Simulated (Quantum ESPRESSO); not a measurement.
## Short convergence ladders for Tl (P-3m1, 2 atoms in the cell)

```
CELL_PARAMETERS angstrom
      1.72481    -2.98746     0.00000
      1.72481     2.98746     0.00000
      0.00000     0.00000     5.50344
ATOMIC_POSITIONS crystal
  Tl 0.33333 0.66667 0.25909
  Tl 0.66667 0.33333 0.75000
```

Base method: PBE, SSSP 1.1.2 efficiency (PBE) pseudopotentials (plane waves; Quantum ESPRESSO).

Base settings: ecutwfc = 40 Ry; ecutrho = 320 Ry; occupations = smearing; smearing = gaussian; degauss = 0.0073499 Ry; potentials = {Tl: Tl_pbe_v1.2.uspp.F.UPF}; K_POINTS = automatic 6 6 3 0 0 0; conv_thr = 1e-10 Ry; mixing_beta = 0.5.

The count of work is k-points × plane waves × bands × iterations; it is no time. Core times come from one kind of shared machine, to one figure; runs under 30 s give none.

**The k-point mesh at a smearing width of 0.3 eV**

In this ladder: degauss = 0.02205 Ry.

Only quantities that move along the ladder and can be compared are tabulated.

```tsv
K_POINTS	free energy less the last step's (meV/atom)	pressure (GPa)	largest difference of a force vector from the last step's (eV/Å)	count of work / last	core time / last (rough)
automatic 4 4 2 0 0 0	46.20	3.77	0.009	0.011	–
automatic 5 5 3 0 0 0	8.19	2.10	0.042	0.015	–
automatic 6 6 3 0 0 0	9.61	1.99	0.021	0.023	–
automatic 7 7 4 0 0 0	27.41	2.12	0.054	0.037	–
automatic 8 8 5 0 0 0	13.65	2.23	0.014	0.049	–
automatic 10 10 6 0 0 0	-4.06	1.98	0.005	0.080	–
automatic 12 12 7 0 0 0	1.64	2.01	0.002	0.12	0.1
automatic 18 18 10 0 0 0	-0.49	2.02	0.000	0.37	0.4
automatic 26 26 14 0 0 0	0.00	2.02	0.000	1.0	1
```

Coarsest K_POINTS that holds the free energy within 2 meV/atom of the last step, with all finer ones: automatic 12 12 7 0 0 0, at 0.12 of the last step's count of work and about 0.1 of the last step's time; the step before is off by 4.1 meV/atom.

Coarsest K_POINTS that holds the pressure within 0.05 GPa of the last step, with all finer ones: automatic 10 10 6 0 0 0, at 0.080 of the last step's count of work; the step before is off by 0.21 GPa.

Coarsest K_POINTS that holds the forces within 0.01 eV/Å of the last step, with all finer ones: automatic 10 10 6 0 0 0, at 0.080 of the last step's count of work; the step before is off by 0.014 eV/Å.

**The width of Methfessel-Paxton smearing**

In this ladder: smearing = methfessel-paxton; K_POINTS = automatic 10 10 5 0 0 0.

Narrow widths need finer meshes than wide ones, so the last steps can hold mesh noise.

Only quantities that move along the ladder and can be compared are tabulated; pressure and forces are left out, as mesh noise rules them at narrow widths.

| degauss | free energy less the last step's (meV/atom) |
|---|---|
| 0.073499 Ry | -4.63 |
| 0.036749 Ry | -2.88 |
| 0.02205 Ry | -1.16 |
| 0.0147 Ry | -0.63 |
| 0.0073499 Ry | -0.18 |
| 0.0036749 Ry | 0.00 |

Widest degauss that holds the free energy within 2 meV/atom of the last step, with all finer ones: 0.02205 Ry; the step before is off by 2.9 meV/atom.

**The number of bands**

The mesh stays at the base's, so the ladder's end is converged at best in this setting alone.

Only quantities that move along the ladder and can be compared are tabulated.

```csv
nbnd,free energy less the last step's (meV/atom),pressure (GPa),largest difference of a force vector from the last step's (eV/Å),count of work / last
13,388.65,5.35,0.041,0.54
14,13.58,2.10,0.001,1.6
15,0.00,1.87,0.000,0.54
16,0.00,1.89,0.000,0.53
17,0.00,1.87,0.000,0.52
19,0.00,1.88,0.000,0.53
23,0.00,1.87,0.000,0.64
29,0.00,1.87,0.000,0.81
45,0.00,1.89,0.000,1.0
```

Coarsest nbnd that holds the forces within 0.005 eV/Å of the last step, with all finer ones: 14; the step before is off by 0.041 eV/Å.

Coarsest nbnd that holds the free energy within 1 meV/atom of the last step, with all finer ones: 15; the step before is off by 14 meV/atom.

Coarsest nbnd that holds the pressure within 0.5 GPa of the last step, with all finer ones: 14; the step before is off by 3.5 GPa.

On the base run: the starting cell has typed, rounded lattice constants, without a prior relaxation at this level. Its lattice was rescaled by up to half a per cent. One atom was moved a little off its site on purpose. Without a gap this mesh is coarse (it stands for a supercell whose shortest vector is 17 Å).

Left out of this page: 2 runs of the series outside the window shown, repeating another row's setting, or not comparable.
